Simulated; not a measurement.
**GaN (I-4m2): band-edge transport data**

Input:

```yaml
crystal:
  lattice:
    - [0.00000, 2.21594, 2.28432]
    - [2.21594, 0.00000, 2.28432]
    - [2.21594, 2.21594, 0.00000]
  atoms:
    - { symbol: Ga, position: [0.00000, 0.00000, 0.00000] }
    - { symbol: N, position: [0.25000, 0.25000, 0.25000] }
```

All values below come from r2SCAN with spin-orbit coupling, rigid bands (plane waves, PAW). Condition of this run: biaxial stress in (001) of 4 GPa (compression positive) (the target of the relaxation). Cell: cell and atoms relaxed with PBEsol, then loaded as said.

```json
{
 "band_gap": "2.21 eV",
 "electron conductivity mass (300 K, dilute)": "0.186 (x), 0.186 (y), 0.192 (z) mₑ",
 "hole conductivity mass (300 K, dilute)": "0.73 (x), 0.73 (y), 0.96 (z) mₑ",
 "effective density of states N_c (300 K)": "2.0e18 cm⁻³",
 "effective density of states N_v (300 K)": "5.9e19 cm⁻³",
 "density_of_states_mass_electrons": "0.188 mₑ",
 "density_of_states_mass_holes": "1.77 mₑ",
 "Seebeck coefficient, n-type 1e19 cm⁻³, 300 K": "-109 μV/K",
 "best n-type power factor at 300 K for τ = 10 fs (best axis; densities from 1e16 to 1e21 cm⁻³ tried, whether or not they can be reached)": "1.70 μW/(cm·K²) at 1e19 cm⁻³",
 "Seebeck coefficient, p-type 1e19 cm⁻³, 300 K": "379 μV/K"
}
```

Rigid bands; masses and Seebeck coefficients take one relaxation time τ for all states and one kind of carrier; polarons and phonon drag are left out. Geometry: cell and atoms relaxed with PBEsol.

This is zinc-blende GaN (space group No. 216 when unstressed); the biaxial stress lowers its symmetry to I-4m2. Zinc-blende GaN is metastable: the form stable at room temperature and pressure is wurtzite (No. 186).
